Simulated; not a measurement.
AlN, response to strain

Take AlN in the wurtzite structure (space group P6_3mc, No. 186; a = 3.130 Å, c = 5.018 Å) as the base. Axes: x lies along a and z along c of the hexagonal cell.

Strains are applied to the cell and any free atomic positions relax.

All numbers come from PBE (PAW, scalar-relativistic without spin-orbit coupling).

Before the change:

- Band gap = 4.03 eV

Task: The aim is a band gap between 4.89 eV and 5.26 eV. Which of these changes reaches it?
A) isotropic strain −4.41 %
B) uniaxial strain ε_zz = −1.63 %
C) tensor shear ε_yz = −1.36 %

Result: A, isotropic strain −4.41 %. It gives 5.10 eV; uniaxial strain ε_zz = −1.63 % gives 4.09 eV; tensor shear ε_yz = −1.36 % gives 3.99 eV. Changes not listed may reach it too

Whether these cells are dynamically stable was not tested.
